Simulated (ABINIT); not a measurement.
## σxx against uniaxial strain in rock-salt YN (space group 225): C11 (ABINIT, LDA)

```
YN
1.0
    0.00000     2.41000     2.41000
    2.37385     0.00000     2.41000
    2.37385     2.41000     0.00000
Y N
1 1
Direct
  0.00000   0.00000   0.00000
  0.50000   0.50000   0.50000
```

Level of theory: LDA (PW92), norm-conserving pseudopotentials (PseudoDojo nc-sr-04 LDA standard) (plane waves; ABINIT). Settings: pseudos = [Y.upf, N.upf]; ecut = 110 Ry; ixc = 7; occopt = 3; tsmear = 0.01 eV; ngkpt = 14 14 14; nshiftk = 1; shiftk = 0 0 0; potentials = PseudoDojo nc-sr-04 LDA standard; nband = 13; kptopt = 1; nstep = 100; tolvrs = 1e-10. The cell above is the first row's. The rows stretch one cube axis (x) by the strain ε and hold the other two. Stress is positive in tension. In all rows fractional positions and the k mesh are held.

```
ε (%)  σxx (GPa)
-----  ---------
-1.5           ?
-1.0       -3.97
-0.5       -1.92
0.0         0.01
0.5         1.83
1.0         3.54
1.5         5.15
2.0         6.67
```

### Question
Fit σxx against ε with a parabola, and predict the withheld value at ε = -1.5.

### Answer
Least squares gives σxx = 0.004 + 3.7550·ε - 0.2129·ε². Residuals (row less fit): -0.006, 0.007, 0.006, 0.002, -0.006, -0.007, 0.008; standard error 0.008 (degrees of freedom: 4). The slope at ε = 0, 3.7550 GPa per cent, gives C11 ≈ 100 × 3.7550 = 376 GPa, for the static lattice. At the withheld row, σxx = 0.004 + 3.7550 × (-1.5) - 0.2129 × (-1.5)² = -6.108 GPa. The calculation gives -6.16 GPa, 0.052 GPa below the prediction (0.4 % of the range of σxx in the table). The row lies outside the fitted rows, so this is an extrapolation. From the scatter of the fitted rows alone, a prediction at this place has a standard error of 0.015 GPa, so the miss is 3.4 times that.

Carrying the step between the two nearest rows on in a straight line would have given -6.02, off by 0.14; series whose last step already gives the withheld value aren't shown. The reference cell has the volume at which an earlier scan in this program and functional put its minimum by a fit. The runs keep the symmetry of the cell, so they don't test it for distortions. The unstrained cell stands at a pressure of -0.01 GPa, and the constants belong to that pressure. By symmetry this strain leaves no force on the atoms; the largest in the rows is 0.000 eV/Å. Without a gap such slopes are sensitive to mesh and smearing. Cutoffs and mesh are single choices, not tested for convergence of this quantity. Series with a scatter that would blur these digits, or in which a gap closes, are not shown. Strain series were run only where this level's volume lies within 10 % of a first guess from the measured size.

The residuals follow the pattern of a cubic term (-, +, +, +, -, -, +) rather than random scatter, so terms beyond the fitted order are the likely main cause of the miss.
